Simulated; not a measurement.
Troubleshooting the program: a failed run on HfO2 (Fm-3m, 3 atoms in the cell). The aim is a self-consistent single point with DFT, PBE, plane waves, PAW files.

Input:

Input:
```yaml
crystal:
  lattice:
    - [0.00000000, 2.53620900, 2.53620900]
    - [2.53620900, 0.00000000, 2.53620900]
    - [2.53620900, 2.53620900, 0.00000000]
  atoms:
    - { symbol: Hf, position_ang: [0.00000000, 0.00000000, 0.00000000] }
    - { symbol: O, position_ang: [3.80431350, 3.80431350, 3.80431350] }
    - { symbol: O, position_ang: [1.26810450, 1.26810450, 1.26810450] }
basis:
  ecutwfc: 40
kpoints:
  mp_grid:
    grid: [6, 6, 6]
hamiltonian:
  xc: pbe
  pseudopotentials:
    paw: { folder: ./paw }
    kind: paw
scf:
  occupations:
    method: fixed
output:
  forces: true
  eigenvalues: true
  stress: true
```

Output, abridged:

```
Error: inconsistent input (basis.ecutwfc, kpoints): the smallest per-k basis holds n_pw = 15 plane waves (k-point 0, counted from 0 among those solved) but the deck needs at least 20 band(s) per channel, and no run solves more bands than the smallest per-k basis has plane waves; raise basis.ecutwfc until the smallest per-k basis, which caps the automatic band count, holds at least 20 plane waves
```

Problem. Read the log: what does the program object to, and what is the fix?

Solution. The fault is this: a cutoff meant in Ry typed as a bare number, read as eV; here the program stops on it instead of giving results. To fix it, convert the value to the unit that the key expects. The program stopped before any SCF iteration.

The sound input it was made from differs as follows (other fixes are possible):
```diff
-  ecutwfc: 40
+  ecutwfc: 30.9 Ry
```

With that input, the run converged in 8 iterations: free energy E − TS (on the zero of these files) -16862.2507 eV; top of the valence band (on the code's own zero) 14.80 eV; gap on the k-point mesh 3.78 eV; pressure 3.85 GPa (DFT, PBE, plane waves, PAW files).

On the sound input: the starting cell comes from a database of computed structures (which also holds hypothetical and non-ambient phases and stackings), without a prior relaxation at this level. Its lattice was rescaled by a random factor within 2.5 % of one. Spin-orbit coupling is off. With a pressure of about 4 GPa the cell is away from its equilibrium volume at this level. The program's pressure includes its estimate of the finite-basis (Pulay) stress. Without the estimate this run gives 3.28 GPa.
